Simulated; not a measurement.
Substrate model: beta-cristobalite SiO2(100) with geminal silanols, 2x2 cell, lowest Si atoms H-capped and held; cell 10.3 x 10.3 Å; in-plane lattice constant set by hand; about 5 Å thick over the host's atoms, 20 atoms held. All values below come from PBE-D3(BJ) (plane waves to 420 eV, PAW). k mesh 1 x 1 x 1. The slab states were run without spin polarisation. No spin-orbit coupling. A thicker slab, a larger cell or a denser mesh can move such energies by a tenth of an eV or more. All energies are electronic energies at 0 K, without vibrations. Each state was relaxed from one prepared geometry.

End state of this step: H2O attacks the fragment of SnMe4 (once exchanged) and alkane forms. Atoms near the product:

```
atom    x (Å)   y (Å)  z (Å)
------  -----  ------  -----
Si(2)   5.289   0.399  5.735
O(16)   5.656   1.788  4.966
O(38)   9.278   0.704  6.813
H(39)   8.344   0.474  6.592
H(43)   8.319   5.655  6.567
O(44)   4.163   0.592  6.889
H(45)   3.205   0.461  6.680
O(46)   6.709  -0.012  6.486
H(47)   6.635  -0.757  7.105
O(48)   6.598   5.190  6.589
H(49)   6.581   4.329  7.038
Sn(a0)  3.858   6.724  8.525
C(a5)   1.881   7.508  8.686
H(a6)   1.567   7.815  7.682
H(a7)   1.218   6.713  9.037
H(a8)   1.875   8.356  9.381
C(a9)   5.588   8.001  8.667
H(a10)  5.261   9.029  8.468
H(a11)  6.004   7.933  9.677
H(a12)  6.335   7.652  7.943
C(a13)  6.673   2.744  8.713
H(a14)  6.737   1.915  9.426
H(a15)  5.660   2.754  8.289
H(a16)  7.424   2.575  7.931
O(b0)   3.995   5.201  9.794
H(b1)   6.894   3.681  9.240
H(b2)   4.839   4.727  9.712
```

Task: What energy does it take to move CH4 into the gas, one a cell, with the surface relaxed behind it, and what are its closest contacts before it leaves?

Result: 0.23 eV. Its closest contacts to the rest of the cell: H(a16)...H(49) 2.14 Å, H(a15)...H(49) 2.21 Å, C(a13)...H(49) 2.31 Å.

Here SnMe4 is tetramethyltin. The cristobalite slab is an idealised model of a hydroxylated silica surface, not a relaxed bulk phase.
